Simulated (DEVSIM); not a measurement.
Structure: TiN/SiO2/p-Si capacitor, at 400 K.

```tsv
layer (left to right)	material	thickness (nm)	Na (cm⁻³)
1	SiO2	13.0	-
2	Si	3100	3.4e16
```

Metal gate on the left, work function 4.7 eV. Fixed charge at the semiconductor interface 2.9e11 cm⁻² (in units of +e); interface traps 1.3e12 cm⁻² eV⁻¹, uniform in energy, neutral level at 0.5 of the gap above the valence band.

Constants are typed, rounded textbook-type inputs, not results; the design itself was drawn at random and stands for no fabricated device. Values at 300 K; Nc and Nv go as T^1.5, mobilities as T to minus their exponent, the gap by Varshni's rule with the affinity fixed.

| parameter | SiO2 | Si |
|---|---|---|
| gap (eV) | 9 | 1.124 |
| affinity (eV) | 0.9 | 4.05 |
| permittivity | 3.9 | 11.7 |
| Nc (cm⁻³) | - | 2.86e19 |
| Nv (cm⁻³) | - | 3.1e19 |
| Varshni α (eV/K) | - | 0.000473 |
| Varshni β (K) | - | 636 |

Model (solved in DEVSIM): 1D Poisson equation in equilibrium, Boltzmann statistics, complete ionisation; no quantum confinement or tunnelling. Metal contacts follow the ideal Schottky-Mott rule: no Fermi-level pinning, no interface dipoles.

### Question
Tabulate band edges, carrier densities and field at -3.4 V on the gate.

### Answer
Energies count from the Fermi level of the right contact; mesh points crowd at the junctions.

```json
[
 {"x (μm)": "0.000", "Ec (eV)": "7.200", "Ev (eV)": "-1.800", "n (cm⁻³)": "< 1e2", "p (cm⁻³)": "< 1e2", "field (V/cm)": "-2300000"},
 {"x (μm)": "0.001345", "Ec (eV)": "6.893", "Ev (eV)": "-2.107", "n (cm⁻³)": "< 1e2", "p (cm⁻³)": "< 1e2", "field (V/cm)": "-2300000"},
 {"x (μm)": "0.003962", "Ec (eV)": "6.295", "Ev (eV)": "-2.705", "n (cm⁻³)": "< 1e2", "p (cm⁻³)": "< 1e2", "field (V/cm)": "-2300000"},
 {"x (μm)": "0.008419", "Ec (eV)": "5.278", "Ev (eV)": "-3.722", "n (cm⁻³)": "< 1e2", "p (cm⁻³)": "< 1e2", "field (V/cm)": "-2300000"},
 {"x (μm)": "0.01195", "Ec (eV)": "4.471", "Ev (eV)": "-4.529", "n (cm⁻³)": "< 1e2", "p (cm⁻³)": "< 1e2", "field (V/cm)": "-2300000"},
 {"x (μm)": "0.01317", "Ec (eV)": "1.075", "Ev (eV)": "-0.021", "n (cm⁻³)": "1300000", "p (cm⁻³)": "2.6e19", "field (V/cm)": "-520000"},
 {"x (μm)": "0.01474", "Ec (eV)": "1.022", "Ev (eV)": "-0.075", "n (cm⁻³)": "5900000", "p (cm⁻³)": "5.4e18", "field (V/cm)": "-240000"},
 {"x (μm)": "0.02041", "Ec (eV)": "0.949", "Ev (eV)": "-0.147", "n (cm⁻³)": "4.9e7", "p (cm⁻³)": "6.6e17", "field (V/cm)": "-75000"},
 {"x (μm)": "0.03115", "Ec (eV)": "0.900", "Ev (eV)": "-0.196", "n (cm⁻³)": "2.0e8", "p (cm⁻³)": "1.6e17", "field (V/cm)": "-28000"},
 {"x (μm)": "0.05539", "Ec (eV)": "0.864", "Ev (eV)": "-0.232", "n (cm⁻³)": "5.7e8", "p (cm⁻³)": "5.6e16", "field (V/cm)": "-7500"},
 {"x (μm)": "0.1100", "Ec (eV)": "0.849", "Ev (eV)": "-0.248", "n (cm⁻³)": "9.0e8", "p (cm⁻³)": "3.6e16", "field (V/cm)": "-760"},
 {"x (μm)": "0.3021", "Ec (eV)": "0.847", "Ev (eV)": "-0.250", "n (cm⁻³)": "9.5e8", "p (cm⁻³)": "3.4e16", "field (V/cm)": "≈ 0"},
 {"x (μm)": "0.6664", "Ec (eV)": "0.847", "Ev (eV)": "-0.250", "n (cm⁻³)": "9.5e8", "p (cm⁻³)": "3.4e16", "field (V/cm)": "≈ 0"},
 {"x (μm)": "1.488", "Ec (eV)": "0.847", "Ev (eV)": "-0.250", "n (cm⁻³)": "9.5e8", "p (cm⁻³)": "3.4e16", "field (V/cm)": "≈ 0"},
 {"x (μm)": "2.553", "Ec (eV)": "0.847", "Ev (eV)": "-0.250", "n (cm⁻³)": "9.5e8", "p (cm⁻³)": "3.4e16", "field (V/cm)": "≈ 0"},
 {"x (μm)": "2.865", "Ec (eV)": "0.847", "Ev (eV)": "-0.250", "n (cm⁻³)": "9.5e8", "p (cm⁻³)": "3.4e16", "field (V/cm)": "≈ 0"},
 {"x (μm)": "3.000", "Ec (eV)": "0.847", "Ev (eV)": "-0.250", "n (cm⁻³)": "9.5e8", "p (cm⁻³)": "3.4e16", "field (V/cm)": "≈ 0"},
 {"x (μm)": "3.063", "Ec (eV)": "0.847", "Ev (eV)": "-0.250", "n (cm⁻³)": "9.5e8", "p (cm⁻³)": "3.4e16", "field (V/cm)": "≈ 0"},
 {"x (μm)": "3.097", "Ec (eV)": "0.847", "Ev (eV)": "-0.250", "n (cm⁻³)": "9.5e8", "p (cm⁻³)": "3.4e16", "field (V/cm)": "≈ 0"},
 {"x (μm)": "3.107", "Ec (eV)": "0.847", "Ev (eV)": "-0.250", "n (cm⁻³)": "9.5e8", "p (cm⁻³)": "3.4e16", "field (V/cm)": "≈ 0"},
 {"x (μm)": "3.111", "Ec (eV)": "0.847", "Ev (eV)": "-0.250", "n (cm⁻³)": "9.5e8", "p (cm⁻³)": "3.4e16", "field (V/cm)": "≈ 0"},
 {"x (μm)": "3.113", "Ec (eV)": "0.847", "Ev (eV)": "-0.250", "n (cm⁻³)": "9.5e8", "p (cm⁻³)": "3.4e16", "field (V/cm)": "≈ 0"}
]
```
